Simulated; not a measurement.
Start of a relaxation of PtS2 on MoTe2 (MoTe2 trigonal-prismatic (1H); PtS2 octahedral (1T); with Te of the lower layer towards S of the upper; layers strained to one cell):

```
CELL_PARAMETERS angstrom
      3.50361     0.00000     0.00000
     -1.75181     3.03422     0.00000
      0.00000     0.00000    27.18000
ATOMIC_POSITIONS crystal
  Te 0.66667 0.33333 0.33113
  Mo 0.33333 0.66667 0.39772
  Te 0.66667 0.33333 0.46431
  S  0.66667 0.33333 0.57837
  Pt 0.00000 0.00000 0.62362
  S  0.33333 0.66667 0.66887
```

Calculation: PBE (plane waves to 420 eV, PAW). No spin–orbit coupling; the runs are not spin-polarised. Its k-point mesh 9×9×1, Fermi–Dirac width 0.01 eV. A dipole correction is on.

Without a dispersion term the force test is met over a range of spacings. Held fixed: the whole cell; free forces relaxed under 0.012 eV/Å.

Q: What does it relax into, and how much energy is released?

A: The energy falls by 0.355 eV, and the end has space group P3m1, which the start had and the run cannot lower; the largest move of an atom within the cell is 0.922 Å (S6).

```
CELL_PARAMETERS angstrom
      3.50361     0.00000     0.00000
     -1.75181     3.03422     0.00000
      0.00000     0.00000    27.18000
ATOMIC_POSITIONS crystal
  Te 0.66667 0.33333 0.29800
  Mo 0.33333 0.66667 0.36524
  Te 0.66667 0.33333 0.43248
  S  0.66667 0.33333 0.60940
  Pt 0.00000 0.00000 0.65610
  S  0.33333 0.66667 0.70280
```
